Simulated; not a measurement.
AlAs under load (space group I-4m2), r2SCAN with spin-orbit coupling, rigid bands run with an electronic-structure code. Condition of this run: biaxial stress xx = yy = 2 GPa (compression positive) (the target of the relaxation). Band gap 1.58 eV, N_c = 1.15e19 cm⁻³ and N_v = 8.70e18 cm⁻³ at 300 K, conductivity masses along x (a = (0.00, 2.79, 2.88) Å; b = (2.79, 0.00, 2.88) Å; c = (2.79, 2.79, 0.00) Å) of 0.388 mₑ (electrons) and 0.468 mₑ (holes). Take k_BT = 0.02585 eV.

Q: What built-in voltage has an abrupt junction with N_A = 1e16 and N_D = 1e18 cm⁻³, all dopants ionised?

A: V_bi = E_g/e − (k_BT/e) ln(N_c N_v/(N_A N_D)) = 1.58 − 0.02585 × 9.21 = 1.34 V, for the computed gap.

Q: What thermal injection velocity √(2k_BT/πm) limits a ballistic channel along the direction named?

A: 8.64e6 cm/s for electrons and 7.86e6 cm/s for holes, a ratio of √(m_h/m_e) = 1.10, for dilute carriers.

Q: A film of it is 5 nm thick, with its normal along the direction named. Estimate the confinement energies in an infinite well.

A: ħ²π²/(2m t²) = 0.376 eV·nm²/(m/mₑ × t²) gives 38.8 meV for electrons and 32.1 meV for holes, so the gap would widen to about 1.65 eV. Finite barriers and nonparabolic bands lower this, and with several valleys or bands the heaviest mass along the normal sets the lowest level, not this average.

Rigid bands with the computed gap; masses take one relaxation time for all states.
